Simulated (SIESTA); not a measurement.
A self-consistent single point of LiBe (P2_1/m, 4 atoms in the cell) with SIESTA.

Level of theory: SIESTA with GGA PBEsol, numerical atomic orbitals DZP, PseudoDojo PBEsol standard norm-conserving potentials (rewritten from UPF to PSML).

The change in words: lattice scaled by 0.98. Reference geometry:
```yaml
crystal:
  lattice:
    - [2.29599, 0.00000, 0.00000]
    - [0.00000, 3.61277, 0.00000]
    - [-0.40174, 0.00000, 5.51352]
  atoms:
    - { symbol: Li, position: [0.73685, 0.25000, 0.15486] }
    - { symbol: Li, position: [0.26315, 0.75000, 0.84514] }
    - { symbol: Be, position: [0.75642, 0.25000, 0.57617] }
    - { symbol: Be, position: [0.24358, 0.75000, 0.42383] }
```

Reference input (self-consistent single point, DFT, GGA PBEsol, numerical atomic orbitals DZP, PseudoDojo PBEsol standard norm-conserving potentials (rewritten from UPF to PSML)): XC.functional = GGA; XC.authors = PBEsol; potentials = PseudoDojo PBEsol standard; PAO.BasisSize = DZP; PAO.EnergyShift = 0.005 Ry; MeshCutoff = 300 Ry; kgrid.MonkhorstPack = 11 7 5; OccupationFunction = MP; OccupationMPOrder = 0; ElectronicTemperature = 0.272 eV; PAO.Polarization.NonPerturbative = true; MaxSCFIterations = 150. This run's input differs from it in these lines:

```diff
@@ -12,5 +12,5 @@
 %block LatticeVectors
-     2.295990000    0.000000000    0.000000000
-     0.000000000    3.612770000    0.000000000
-    -0.401744000    0.000000000    5.513523000
+     2.250070000    0.000000000    0.000000000
+     0.000000000    3.540515000    0.000000000
+    -0.393709000    0.000000000    5.403253000
 %endblock LatticeVectors
```

The program printed (abridged):

```
        iscf     Eharris(eV)        E_KS(eV)     FreeEng(eV)     dDmax    Ef(eV) dHmax(eV)
   scf:    1    -1092.046489    -1139.034870    -1139.060128  4.888362-12.121292  9.410699
   scf:    2    -1144.987500    -1142.481402    -1142.504174  2.011544-11.973206  3.606388
   scf:    3    -1142.829186    -1143.042501    -1143.077220  0.948852-11.809193  0.860306
   scf:    4    -1142.984976    -1143.076257    -1143.113116  0.274544-11.879037  0.784882
   scf:    5    -1143.117692    -1143.103267    -1143.141257  0.153396-11.872870  0.136832
   scf:    6    -1143.104915    -1143.104212    -1143.142250  0.010837-11.874941  0.072418
   scf:    7    -1143.104665    -1143.104509    -1143.142559  0.010321-11.874091  0.015947
   scf:    8    -1143.104530    -1143.104525    -1143.142576  0.002480-11.874121  0.000497
   scf:    9    -1143.104526    -1143.104525    -1143.142576  0.000175-11.874055  0.000413
   scf:   10    -1143.104526    -1143.104526    -1143.142576  0.000058-11.874042  0.000007
mix: Pulay -- inversion failed, > SVD [rank/size] 4 / 7
   scf:   11    -1143.104526    -1143.104526    -1143.142576  0.000001-11.874042  0.000000
SCF Convergence by DM+H criterion
max |DM_out - DM_in|         :     0.0000009252
max |H_out - H_in|      (eV) :     0.0000002777
SCF cycle converged after 11 iterations

Using DM_out to compute the final energy and forces

siesta: E_KS(eV) =            -1143.1045

siesta: E_KS - E_eggbox =     -1143.1045

siesta: Atomic forces (eV/Ang):
     1   -0.003187    0.000000   -0.099537
     2    0.003187   -0.000000    0.099537
     3   -0.010062    0.000000    0.179496
     4    0.010062   -0.000000   -0.179496
   Tot    0.000000   -0.000000   -0.000000
   Max    0.179496
   Res    0.083903    sqrt( Sum f_i^2 / 3N )
   Max    0.179496    constrained

Stress tensor Voigt[x,y,z,yz,xz,xy] (kbar):      -24.44      -42.58      -33.80        0.00       -1.66        0.00
(Free)E + p*V (eV/cell)    -1142.2396
   [... lines left out ...]
siesta: FreeEng =     -1143.142576
   [... lines left out ...]
siesta:    -0.015256   -0.000000   -0.001039
siesta:     0.000000   -0.026578    0.000000
siesta:    -0.001039    0.000000   -0.021097

siesta: Cell volume =         43.044510 Ang**3

siesta: Pressure (static):
siesta:                Solid            Molecule  Units
siesta:           0.00022847          0.00018598  Ry/Bohr**3
siesta:           0.02097690          0.01707607  eV/Ang**3
siesta:          33.60870503         27.35887274  kBar
```

The run converged in 11 iterations. Against the reference run the free energy goes up by 6.4 meV/atom, the pressure goes from -0.18 to 3.36 GPa and the largest force goes from 0.069 to 0.180 eV/Å.

The starting cell comes from a database of computed structures (which also holds hypothetical and non-ambient phases and stackings), without a prior relaxation at this level. For this run, on top of that: lattice scaled by 0.98. Values carry the incompleteness of an atom-centred basis. With a pressure of about 3 GPa the cell is away from its equilibrium volume at this level.
